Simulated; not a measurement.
```yaml
crystal:
  lattice:
    - [4.69647, 0.00000, 0.00000]
    - [0.00000, 6.62475, 0.00000]
    - [0.00000, 0.00000, 32.32802]
  atoms:
    - { symbol: Mg, position: [0.00000, 0.99950, 0.00003] }
    - { symbol: Te, position: [0.50000, 0.23955, 0.00082] }
    - { symbol: Mg, position: [0.50000, 0.49963, 0.07010] }
    - { symbol: Te, position: [0.00000, 0.74241, 0.06997] }
    - { symbol: Mg, position: [0.00000, 0.99925, 0.14002] }
    - { symbol: Te, position: [0.50000, 0.24293, 0.14010] }
    - { symbol: Mg, position: [0.50000, 0.49937, 0.21012] }
    - { symbol: Te, position: [0.00000, 0.74317, 0.21012] }
    - { symbol: Mg, position: [0.00000, 0.99925, 0.28022] }
    - { symbol: Te, position: [0.50000, 0.24293, 0.28013] }
    - { symbol: Mg, position: [0.50000, 0.49963, 0.35013] }
    - { symbol: Te, position: [0.00000, 0.74241, 0.35027] }
    - { symbol: Mg, position: [0.00000, 0.99950, 0.42020] }
    - { symbol: Te, position: [0.50000, 0.23955, 0.41942] }
    - { symbol: Hg, position: [0.50000, 0.50116, 0.49105] }
    - { symbol: Te, position: [0.00000, 0.75217, 0.49142] }
    - { symbol: Hg, position: [0.00000, 0.00414, 0.56395] }
    - { symbol: Te, position: [0.50000, 0.25459, 0.56439] }
    - { symbol: Hg, position: [0.50000, 0.50569, 0.63699] }
    - { symbol: Te, position: [0.00000, 0.75642, 0.63720] }
    - { symbol: Hg, position: [0.00000, 0.00567, 0.71012] }
    - { symbol: Te, position: [0.50000, 0.25687, 0.71012] }
    - { symbol: Hg, position: [0.50000, 0.50569, 0.78324] }
    - { symbol: Te, position: [0.00000, 0.75642, 0.78303] }
    - { symbol: Hg, position: [0.00000, 0.00414, 0.85628] }
    - { symbol: Te, position: [0.50000, 0.25459, 0.85584] }
    - { symbol: Hg, position: [0.50000, 0.50116, 0.92919] }
    - { symbol: Te, position: [0.00000, 0.75217, 0.92881] }
```

These are PBE (plane waves to 420 eV, PAW) values and carry that method's errors. Scalar-relativistic, without spin–orbit coupling; with elements this heavy it can move edges by tenths of an eV. Its k-point mesh 7×5×1, Fermi–Dirac width 0.01 eV.

Q: This cell holds two materials in layers. Name them, and give its gap.

A: A (110) superlattice of 7 layers of MgTe and 7 of HgTe (both in the zinc blende type), in-plane lattice that of InSb; the cell holds Mg7Te14Hg7 (MgTe held in this type, which need not be the stable form); the substrate's cell, relaxed on its own mesh, departs from cubic by 0.3 %.
| Item | Value |
|---|---|
| strain of bulk MgTe held on this lattice, in plane and along the normal | +2.02 and +1.76 %, then -1.57 % |
| PBE gap of the superlattice over the mesh and listed points off it | under 0.05 eV |
